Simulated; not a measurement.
# Effect of Si → Ag on TiSi2

The reference is TiSi$_{2}$ (space group Cmcm, No. 63; a = 3.515 Å, b = 13.348 Å, c = 3.557 Å).

The change: every Si is replaced by Ag, then cell and atoms are relaxed.

Calculations: plane-wave PAW DFT at the PBEsol level (unnamed code 420 eV), no SOC. Γ-centred 12×12×12 mesh, Fermi–Dirac width 0.05 eV, for the changed cell.

| quantity | base | changed | shift |
|---|---|---|---|
| density | 4.14 g/cm³ | 8.86 g/cm³ | +4.72 g/cm³ |
| space group | Cmcm (No. 63) | Cmcm (No. 63) | – |
| shortest interatomic distance | 2.394 Å | 2.777 Å | +0.383 Å |
| band gap | zero | zero | – |

Stability against distortions was not tested. As relaxed here, TiAg2 is a hypothetical phase, not in the database extracts checked. All final runs are without spin polarisation. TiAg2 changed shape or symmetry markedly on relaxing and may have left the parent's structure type. TiAg2 has a high density of states at the Fermi level and may be magnetic at this level.
